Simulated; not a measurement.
Consider CuAu (space group P4/mmm, No. 123; relaxed with 0.1 eV smearing).

```
CuAu
1.0
    2.86941     0.00000     0.00000
    0.00000     2.86941     0.00000
    0.00000     0.00000     3.64523
Cu Au
1 1
Direct
  0.00000   0.00000   0.00000
  0.50000   0.50000   0.50000
```

Cartesian axes are those of the cell as printed.

Method: PBE, spin-orbit coupling left out.

Strains are applied to the cell and any free atomic positions relax.

One change was made to it. Results:

The pressure (mean of the normal stresses, compression positive) goes from zero to 0.7 GPa; the shortest interatomic distance shrinks by 0.38 pm to 272.4 pm; the energy hardly moves.

Task: Which of these changes matches the shifts?
A. uniaxial strain ε_xx = −0.50 %
B. uniaxial strain ε_xx = −1.00 %
C. uniaxial strain ε_xx = +1.00 %

Result: A, uniaxial strain ε_xx = −0.50 %. For comparison, the pressure in the other runs: uniaxial strain ε_xx = −1.00 % gives 1.5 GPa; uniaxial strain ε_xx = +1.00 % gives -1.4 GPa.

Whether these cells are dynamically stable was not tested. All final runs are without spin polarisation.
